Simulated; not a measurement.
## What Ti on a Si site does to Si

Consider a 16-atom supercell of Si in the diamond structure (space group Fd-3m, No. 227; a = 5.470 Å) at its relaxed geometry.

One thing is altered: one Si atom is replaced by Ti, atoms relaxed at fixed cell, starting from a slightly rattled geometry.

The values are results of PBE, PAW, 420 eV (no spin-orbit coupling), earlier PAW set, not measurements. Settings: 4×4×4 k-points, 0.01 eV Fermi–Dirac smearing.

Other magnetic orders, which the real material may have, were not ruled out. The cell is small, so the values are those of an ordered compound at a high defect concentration; dilute-limit values will differ. Seeded moments were not kept for Ti on a Si site. The defect cell is spin-polarised and ends with 0.0 μB.

Ti keeps four Si neighbours, at 2.467 Å, against 2.369 Å for the Si–Si bonds of the pure host. The neighbours are pushed outwards, and the cell, held at the host's size, ends under a compressive pressure of 2.4 GPa: it would expand if let free.
